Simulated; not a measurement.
Functionals compared on N on the 1x1 (111) surface of fcc Pt, one in a 2x2 cell, started at the site 'hollow Pt-Pt-Pt over Pt at depth 4.6 Å', in the program (plane waves, PAW). The structure was relaxed with PBE; the other rows are single points on it, each with its references at the same level. Cutoff 420 eV (500 eV for r2SCAN).

Model: 17-atom slab, 6.9 Å thick at the start under the adsorbate (thin: gaps and levels are the slab's own), 6x6x1 mesh, Fermi-Dirac 0.1 eV, dipole correction, 8 atoms held, the rest relaxed; symmetry of the start imposed; no spin, no spin-orbit, no U, no dispersion correction. At the end it is bonded to 3 Pt. In PBE it is, or lies within 0.03 eV of, the lowest of the starts that converged. These notes are the PBE run's. Adsorption energies are against ½ N2(g). A negative adsorption energy means that the adsorbate is more stable on the surface than in its reference.

```
functional  adsorption energy (eV)  work function of the top face (eV)  change of the work function (eV)  rough cost of the single point
----------  ----------------------  ----------------------------------  --------------------------------  ------------------------------
PBE                           0.41                                5.77                              0.09                               –
RPBE                          0.68                                5.62                              0.10        roughly 110 core-seconds
r2SCAN                         ___                                 ___                               ___          roughly 4 core-minutes
```

Problem. Complete the blanks.

Solution. 
- r2SCAN, adsorption energy (eV): 0.25
- r2SCAN, work function of the top face (eV): 5.89
- r2SCAN, change of the work function (eV): 0.14

The program is a quantum-chemistry and plane-wave code.
